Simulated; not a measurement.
**Al4W, pressure series**

Take Al$_{4}$W (space group Cm, No. 8; a = 5.243 Å, b = 17.686 Å, c = 5.202 Å, α = 90.00°, β = 99.94°, γ = 90.00°; a cell from a computed database, its experimental status unchecked) as the base.

Cell and atoms are relaxed at each pressure.

All numbers come from PBEsol (PAW, scalar-relativistic without spin-orbit coupling).

Notes on the quantities. enthalpy: H = E + PV relative to the base's energy.

```csv
case,enthalpy,shortest interatomic distance
base,–,2.541 Å
pressure −2 GPa,-0.20 eV/atom,2.550 Å
pressure −1 GPa,-0.10 eV/atom,2.545 Å
pressure 0.3 GPa,+0.03 eV/atom,2.539 Å
pressure 0.7 GPa,+0.07 eV/atom,2.538 Å
pressure 1.5 GPa,+0.15 eV/atom,2.534 Å
pressure 3 GPa,+0.29 eV/atom,2.528 Å
pressure 5 GPa,+0.48 eV/atom,2.521 Å
pressure 7.5 GPa,+0.72 eV/atom,2.512 Å
pressure 10 GPa,+0.95 eV/atom,2.504 Å
```

Load acts through the strain it causes; cell and atoms are relaxed under it. Stability against distortions was not tested. Competing high-pressure phases were not computed. The final runs are not spin-polarised.
